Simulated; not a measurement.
The reference is Te (space group P3_121, No. 152; a = 4.521 Å, c = 5.954 Å; made of chains).

Method: Kohn–Sham DFT with the PBE functional, run with PAW and 420 eV plane waves, spin-orbit coupling left out.

Base values:

- Band gap: 0.23 eV
- Gap character: indirect, L–H (80 % along) → H

Modification: the cell is scaled by 1.0592 in all directions; the atoms relax in the strained cell.

### Question
What does the calculation give for the energy relative to the base, band gap, largest internal atomic displacement and gap character after the change?

### Answer
The energy goes up by 56 meV/atom; the band gap drops by 0.10 eV, from 0.23 eV to 0.13 eV; the largest internal atomic displacement is 0.161 Å; the gap character becomes indirect, H–K (17 % along) → H (base: indirect, L–H (80 % along) → H).

With Te present, leaving out spin-orbit coupling can change the band edges. No phonon test of stability was made. No dispersion term is included, though the crystal is made of layers, chains or molecules, so its spacings can come out too wide. The zero or small gap of Te can change with the level of theory.
